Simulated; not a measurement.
```xyz
24
Lattice="10.5192 -0.0520 -0.8962 -0.0216 4.8845 0.0036 0.4815 -0.0022 5.7789" Properties=species:S:1:pos:R:3 pbc="T T T"
Sn     1.6380     2.4195     3.7486
Hf     6.8849     2.4225     3.3817
Sn     4.0958     2.4132     1.5748
Sn     9.3514     2.4090     1.1409
Sn     4.3176     4.8428     4.4730
Hf     9.5823     4.8555     3.9898
Hf     1.3871    -0.0113     0.9003
Hf     6.6737    -0.0214     0.4810
O      0.8477     1.1066     5.1242
O      6.1056     1.0384     4.6480
O      4.8919     3.7237     0.1929
O     10.1264     3.7412    -0.2316
O      5.1377     3.5477     3.0784
O     10.3978     3.4977     2.6629
O      0.5763     1.3220     2.2347
O      5.8648     1.3452     1.7626
O      2.6093     3.7611     4.9616
O      7.8897     3.7726     4.5279
O      3.0967     1.0756     0.3543
O      8.3428     1.1036    -0.0944
O      3.3186     1.2778     3.2305
O      8.5624     1.2966     2.8006
O      2.3816     3.4983     2.0554
O      7.6689     3.5268     1.6366
```

The numbers are results of PBE (plane waves to 420 eV, PAW), not measurements. Scalar-relativistic, without spin–orbit coupling. Its k-point mesh 2×4×4, Fermi–Dirac width 0.01 eV.

Give the composition and order of this alloy cell, and its volume, bond lengths and gap.

A 24-atom cell of (Hf,Sn)O2 started in the monoclinic (baddeleyite) structure, site fractions Hf 0.500, Sn 0.500, short-range order 0.00 among the nearest mixed sites of the first mixed sublattice (0 is random, a negative value favours unlike neighbours), space group P1 at the end, its cell sheared by up to 9° against the end member's.
The volume per atom is 12.46 Å³. The O–Sn bonds (within 1.22 times the sum of covalent radii) is 2.099 Å on average, from 2.053 to 2.153 (24) and the Hf–O bonds (within 1.22 times the sum of covalent radii) is 2.110 Å on average, from 2.031 to 2.209 (24). The check of the structure type is not passed: over a tenth of the atoms count other neighbours than the ideal type within 1.2 times their shortest bond (scaled by covalent radii), so no mixing enthalpy is given and the PBE gap over the mesh and listed points off it comes out as 2.73 eV.
